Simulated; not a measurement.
Consider the energy change on adding 4 H to slab B from H2 (gas). Reaction: cell B + 2 H2 (gas) → cell A. Negative: the products are lower in energy.

Cell A: a slab of Si (diamond, Fd-3m) cut along (100), 28 atoms, rectangular cell of 3.87 × 7.74 Å (29.9 Å²), symmetry P2/m, 17.6 Å thick under 16 Å of vacuum, in-plane vectors held at the crystal's; planes from bottom to top: H2 | Si2 × 12 | H2; added, foreign or displaced atoms, above the top plane and below the bottom plane: two times Si2H2 bound through Si to 2 Si at 2.37 Å; against B it holds 4 H more, on a cell with two atoms a plane; spin state with PBE: run without spin, k-point mesh 8×4×1.
```
CELL_PARAMETERS angstrom
      3.86787     0.00000     0.00000
      0.00000     7.73573     0.00000
      0.00000     0.00000    33.71532
ATOMIC_POSITIONS crystal
  Si 0.00000 0.09381 0.28160
  Si 0.00000 0.40535 0.28113
  Si 0.50000 0.01519 0.31788
  Si 0.50000 0.48548 0.31715
  Si 0.50000 0.25196 0.36224
  Si 0.50000 0.74904 0.35409
  Si 0.00000 0.25182 0.40167
  Si 0.00000 0.74855 0.39573
  Si 0.00000 0.99389 0.43844
  Si 0.00000 0.50649 0.43992
  Si 0.50000 0.99539 0.47873
  Si 0.50000 0.50453 0.48074
  Si 0.50000 0.24547 0.51926
  Si 0.50000 0.75461 0.52127
  Si 0.00000 0.24351 0.56008
  Si 0.00000 0.75611 0.56156
  Si 0.00000 0.00145 0.60427
  Si 0.00000 0.49818 0.59833
  Si 0.50000 0.00096 0.64591
  Si 0.50000 0.49804 0.63776
  Si 0.50000 0.26452 0.68285
  Si 0.50000 0.73481 0.68212
  Si 0.00000 0.34465 0.71887
  Si 0.00000 0.65619 0.71840
  H  0.00000 0.02439 0.23998
  H  0.00000 0.47252 0.23932
  H  0.00000 0.27748 0.76068
  H  0.00000 0.72561 0.76002
```

Cell B: a slab of Si (diamond, Fd-3m) cut along (100), 24 atoms, rectangular cell of 3.87 × 7.74 Å (29.9 Å²), symmetry Pm, 15.2 Å thick under 16 Å of vacuum, in-plane vectors held at the crystal's; planes from bottom to top: Si × 2 | Si2 × 10 | Si × 2; no Si missing, the two surface atoms of each face paired into a tilted dimer; added, foreign or displaced atoms, within the planes: two times Si bound to 3 Si at 2.30–2.34 Å; spin state with PBE: run without spin, k-point mesh 8×4×1.
```xyz
24
Lattice="3.8679 0.0000 0.0000 0.0000 7.7357 0.0000 0.0000 0.0000 31.4846" Properties=species:S:1:pos:R:3 pbc="T T T"
Si     0.0000     1.1324     8.8670
Si     0.0000     3.3129     8.1227
Si     1.9339     0.0409     9.6033
Si     1.9339     3.6869     9.5022
Si     1.9339     1.9539    11.1057
Si     1.9339     5.6989    10.8077
Si     0.0000     1.8813    12.4406
Si     0.0000     5.7267    12.2147
Si     0.0000    -0.1202    13.6652
Si     0.0000     3.8584    13.7203
Si     1.9339    -0.1002    15.0212
Si     1.9339     3.8468    15.0975
Si     1.9339     1.8355    16.3871
Si     1.9339     5.7808    16.4646
Si     0.0000     1.8153    17.7627
Si     0.0000     5.7924    17.8222
Si     0.0000    -0.0435    19.2692
Si     0.0000     3.7865    19.0456
Si     1.9339    -0.0773    20.6749
Si     1.9339     3.8620    20.3800
Si     1.9339     1.9775    21.9137
Si     1.9339     5.6256    21.9547
Si     0.0000     3.0782    22.6319
Si     0.0000     5.2698    23.3405
```

Reference: an isolated H2 molecule (singlet) in a box of 11 × 11 × 13 Å.

Computed with an electronic-structure code (plane waves, PAW), the program's default PAW set, cutoff 420 eV, 500 eV for r2SCAN. The structures are at rest with PBE, within the held lattices; other levels are single points on them. HSE06 runs on coarser k-point meshes, mended by the PBE difference between the two meshes. Neutral cells; Fermi-Dirac smearing of at most 0.05 eV in the solids, energies taken to zero width. The lattices are those relaxed with PBE, so at other levels the solids can be strained, which adds to the spread. Larger cells are relaxed from a start prepared with the learned potential CHGNet till forces fall under 0.03 eV/Å, which some starts already meet. A dispersion term (D3(BJ), or D4 for r2SCAN) was computed beside these levels and is taken off wherever the name lacks it. Static lattices, no vibrational contributions. Cells are local rest points, mostly with their start's symmetry. Values are for these cell sizes. Cell A has symmetry P2/m and got no random move, so less symmetric positions, which may lie lower, weren't tried. Cell B has symmetry Pm and got no random move, so less symmetric positions, which may lie lower, weren't tried.

**Question.** What value does PBE give?

**Answer.** -3.89 eV, for cell B + 2 H2 (gas) → cell A.

**Question.** How does the value move with the functional?

**Answer.** 
```
Functional  value (eV)  less PBE
----------  ----------  --------
r2SCAN           -4.43     -0.54
HSE06            -4.52     -0.63
```

The levels span 0.63 eV, from HSE06 (-4.52) to PBE (-3.89).

The program is a first-principles code.
